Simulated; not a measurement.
ZnS (F-43m), r2SCAN with spin-orbit coupling, rigid bands run with an electronic-structure code: Condition of this run: hydrostatic pressure -2 GPa (the target of the relaxation). band gap 2.55 eV, N_c = 2.17e18 cm⁻³ and N_v = 5.39e19 cm⁻³ at 300 K, conductivity masses of 0.200 mₑ (electrons) and 0.901 mₑ (holes). Take k_BT = 0.02585 eV.

Task: What thermal injection velocity √(2k_BT/πm) limits a ballistic channel?

Result: 1.20e7 cm/s for electrons and 5.67e6 cm/s for holes, a ratio of √(m_h/m_e) = 2.12, for dilute carriers.

Task: Find the intrinsic carrier density and the intrinsic Fermi level.

Result: n_i = √(N_c N_v) exp(−E_g/2k_BT) = 1.08e19 × exp(−49.32) = 4.1e-3 cm⁻³. The level lies (k_BT/2) ln(N_v/N_c) = 42 meV from mid-gap (positive towards the conduction band). Each 0.1 eV added to the gap lowers n_i by a factor of 6.9.

Rigid, parabolic bands with the computed gap; masses take one relaxation time for all states.
